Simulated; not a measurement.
Take PbI$_{2}$ in the 2H-MoS2 type structure (space group P6_3/mmc, No. 194; a hypothetical phase, not in the database extracts checked) as the base.

```cif
data_I4Pb2
_chemical_formula_sum 'Pb2 I4'
_space_group_name_H-M_alt 'P 1'
_space_group_IT_number 1
_cell_length_a 4.39769
_cell_length_b 4.39769
_cell_length_c 14.84532
_cell_angle_alpha 90.000
_cell_angle_beta 90.000
_cell_angle_gamma 120.000
loop_
_space_group_symop_operation_xyz
  'x, y, z'
loop_
_atom_site_label
_atom_site_type_symbol
_atom_site_fract_x
_atom_site_fract_y
_atom_site_fract_z
_atom_site_occupancy
Pb1 Pb 0.33333 0.66667 0.75000 1
Pb2 Pb 0.66667 0.33333 0.25000 1
I1 I 0.33333 0.66667 0.11212 1
I2 I 0.66667 0.33333 0.61212 1
I3 I 0.66667 0.33333 0.88788 1
I4 I 0.33333 0.66667 0.38788 1
```

All numbers come from PBE-D3(BJ), without spin-orbit coupling, earlier PAW set.

Base values:

The lattice parameter a is 4.398 Å. The c/a ratio is 3.376 and the width of the top valence band is 0.64 eV. The gap character is indirect, from a point on the Γ–K line close to Γ → K.

Perturbation: the layers are restacked (two layers a cell, second turned by 180° and shifted by a/√3 one way, start P6_3/mmc; a/√3 is a third of the long diagonal of a hexagonal layer's cell, and shifts in brackets are in units of the in-plane vectors) and relaxed.

Starting cell:

```
CELL_PARAMETERS angstrom
     -2.19884    -3.80851     0.00000
     -2.19884     3.80851     0.00000
      0.00000     0.00000   -14.84532
ATOMIC_POSITIONS crystal
  I  0.33333 0.66667 0.00000
  Pb 0.66667 0.33333 0.86212
  I  0.33333 0.66667 0.72423
  I  0.00000 0.00000 0.50000
  Pb 0.66667 0.33333 0.36212
  I  0.00000 0.00000 0.22423
```

Task: Predict the new lattice parameter a, energy relative to the base, c/a ratio, width of the top valence band and gap character.

Result: The lattice parameter a grows by 0.003 Å to 4.401 Å; the energy drops by 1 meV/atom; the c/a ratio shrinks by 0.033, from 3.376 to 3.343; the width of the top valence band decreases by 0.03 eV, from 0.64 eV to 0.61 eV; the gap character (in this cell's own zone, which can be folded) becomes indirect, Γ → M–K (60 % along) (base: indirect, from a point on the Γ–K line close to Γ → K).

Spin-orbit coupling, missing from the scalar runs, can matter with I and Pb. Stability against distortions was not tested.
